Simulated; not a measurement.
A structure of 3C silicon carbide (1 1 1) on wurtzite AlN (0 0 1) (film strained to the substrate, started from cuts of the bulks and a machine-learned relaxation; slabs Al6N6 and C5Si5, which can lie off the formulas) off equilibrium:

```yaml
crystal:
  lattice:
    - [3.13025, 0.00000, 0.04090]
    - [1.56513, 2.71088, 0.04543]
    - [-1.46898, -1.10435, 28.03607]
  atoms:
    - { symbol: Al, position: [0.45537, 0.41989, 0.05155] }
    - { symbol: Al, position: [0.79669, 0.78200, 0.14176] }
    - { symbol: N, position: [0.46014, 0.44135, 0.11894] }
    - { symbol: N, position: [0.78555, 0.74624, 0.03089] }
    - { symbol: Al, position: [0.47010, 0.47747, 0.23096] }
    - { symbol: Al, position: [0.81766, 0.83691, 0.31963] }
    - { symbol: N, position: [0.48034, 0.49722, 0.29902] }
    - { symbol: N, position: [0.79998, 0.80395, 0.20914] }
    - { symbol: Al, position: [0.51362, 0.52971, 0.40847] }
    - { symbol: Al, position: [0.89858, 0.89828, 0.50052] }
    - { symbol: N, position: [0.55315, 0.55780, 0.47779] }
    - { symbol: N, position: [0.84156, 0.85708, 0.38815] }
    - { symbol: C, position: [0.36771, 0.28250, 0.61116] }
    - { symbol: C, position: [0.73554, 0.64046, 0.70100] }
    - { symbol: C, position: [0.08978, 0.99781, 0.79064] }
    - { symbol: C, position: [0.43298, 0.36115, 0.88004] }
    - { symbol: C, position: [0.77932, 0.72075, 0.97076] }
    - { symbol: Si, position: [0.02724, 0.94326, 0.59107] }
    - { symbol: Si, position: [0.39743, 0.30088, 0.68024] }
    - { symbol: Si, position: [0.75261, 0.65773, 0.76879] }
    - { symbol: Si, position: [0.09577, 0.02131, 0.85779] }
    - { symbol: Si, position: [0.44197, 0.37955, 0.94644] }
```

These are PBE (plane waves to 420 eV, PAW) values and carry that method's errors. No spin–orbit coupling; the runs are not spin-polarised. Its k-point mesh 8×8×1, Fermi–Dirac width 0.05 eV.

Question: What forces act on the atoms (eV/Å, in the order given), and what is the pressure?

Answer: 
```csv
atom,Fx,Fy,Fz
Al1,-0.025,-0.011,0.139
Al2,-0.001,-0.001,-0.170
N3,-0.014,-0.001,0.201
N4,0.009,-0.003,-1.168
Al5,0.021,-0.015,0.377
Al6,0.063,-0.010,0.983
N7,0.047,0.011,-0.848
N8,0.018,-0.003,-0.180
Al9,0.096,0.025,1.370
Al10,-0.007,0.051,0.104
N11,0.178,-0.084,-0.676
N12,0.041,0.014,-1.055
C13,-0.138,0.002,1.721
C14,-0.057,-0.023,1.027
C15,-0.044,0.017,0.541
C16,-0.008,0.011,0.268
C17,-0.017,0.021,0.673
Si18,-0.063,-0.035,-1.208
Si19,-0.099,0.025,-1.423
Si20,-0.046,0.035,-0.613
Si21,0.017,-0.033,-0.349
Si22,0.029,0.008,0.287
```

Pressure: -1.10 GPa.
